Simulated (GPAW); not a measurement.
## Short convergence ladders for InAs (R3m, 2 atoms in the cell)

```
CELL_PARAMETERS angstrom
      0.00000     3.02091     3.02091
      3.02091     0.00000     3.02091
      3.02091     3.02091     0.00000
ATOMIC_POSITIONS crystal
  In 0.00478 0.00478 0.00478
  As 0.25000 0.25000 0.25000
```

Base method: LDA (Perdew-Wang 92), GPAW PAW datasets LDA (gpaw-data 1.0.1) (plane waves; GPAW 25.7.0).

Base settings: mode = pw; ecut = 550 eV; xc = LDA; kpts = 4 4 4; mesh shift (steps) = 0 0 0; occupations.name = fermi-dirac; occupations.width = 0.05 eV; nbands = -8; convergence.density = 1e-05 e/electron; convergence.energy = 1e-05 eV/electron.

The count of work is k-points × plane waves × bands × iterations; it is no time. Core times come from one kind of shared machine, to one figure; runs under 30 s give none.

**Shifted k-point meshes**

In this ladder: kpts_shift = 0.5 0.5 0.5; nbands = -10; convergence.bands = default.

Only quantities that move along the ladder and can be compared are tabulated.

| kpts | free energy less the last step's (meV/atom) | pressure (GPa) | largest difference of a force vector from the last step's (eV/Å) | count of work / last | core time / last (rough) |
|---|---|---|---|---|---|
| 2 2 2 | 65.35 | -0.60 | 0.647 | 0.0079 | – |
| 4 4 4 | 1.94 | -0.78 | 0.013 | 0.035 | – |
| 6 6 6 | 0.45 | -0.76 | 0.012 | 0.10 | – |
| 8 8 8 | 0.20 | -0.75 | 0.007 | 0.21 | 0.2 |
| 10 10 10 | 0.09 | -0.75 | 0.004 | 0.39 | 0.3 |
| 14 14 14 | 0.00 | -0.75 | 0.000 | 1.0 | 1 |

Coarsest kpts that holds the free energy within 5 meV/atom of the last step, with all finer ones: 4 4 4, at 0.035 of the last step's count of work; the step before is off by 65 meV/atom.

Coarsest kpts that holds the pressure within 0.1 GPa of the last step, with all finer ones: 4 4 4, at 0.035 of the last step's count of work; the step before is off by 0.15 GPa.

**The width of Gaussian smearing**

In this ladder: kpts = 7 7 7; occupations.name = methfessel-paxton; nbands = -10; convergence.bands = default; occupations.order = 0.

Narrow widths need finer meshes than wide ones, so the last steps can hold mesh noise.

Only quantities that move along the ladder and can be compared are tabulated; pressure and forces are left out, as mesh noise rules them at narrow widths.

| occupations.width | free energy less the last step's (meV/atom) | energy extrapolated to zero width less the last step's (meV/atom) |
|---|---|---|
| 1 eV | -19.25 | 13.99 |
| 0.5 eV | -1.98 | 0.96 |
| 0.3 eV | -0.56 | -0.06 |
| 0.1 eV | 0.00 | 0.00 |

Widest occupations.width that holds the free energy within 5 meV/atom of the last step, with all finer ones: 0.5 eV; the step before is off by 19 meV/atom.

Widest occupations.width that holds the energy extrapolated to zero width within 0.5 meV/atom of the last step, with all finer ones: 0.3 eV; the step before is off by 0.96 meV/atom.

**The k-point mesh at a smearing width of 0.05 eV**

In this ladder: nbands = -10; convergence.bands = default.

Only quantities that move along the ladder and can be compared are tabulated.

```csv
kpts,free energy less the last step's (meV/atom),pressure (GPa),largest difference of a force vector from the last step's (eV/Å),count of work / last
4 4 4,71.39,-0.19,0.024,0.046
6 6 6,10.04,-0.67,0.007,0.11
9 9 9,0.95,-0.74,0.002,0.30
15 15 15,0.00,-0.75,0.000,1.0
```

Coarsest kpts that holds the forces within 0.02 eV/Å of the last step, with all finer ones: 6 6 6, at 0.11 of the last step's count of work; the step before is off by 0.024 eV/Å.

Coarsest kpts that holds the pressure within 0.5 GPa of the last step, with all finer ones: 6 6 6, at 0.11 of the last step's count of work; the step before is off by 0.56 GPa.

Coarsest kpts that holds the free energy within 5 meV/atom of the last step, with all finer ones: 9 9 9, at 0.30 of the last step's count of work; the step before is off by 10 meV/atom.

On the base run: the starting cell has typed, rounded lattice constants, without a prior relaxation at this level. Its lattice was rescaled by up to half a per cent. One atom was moved a little off its site on purpose. The run gives no clean gap (levels at the Fermi energy touch, overlap or are partly filled at this smearing), which alone does not show that the compound is a metal. Without a gap this mesh is coarse (it stands for a supercell whose shortest vector is 17 Å).

Left out of this page: 2 runs of the series outside the window shown, repeating another row's setting, or not comparable.
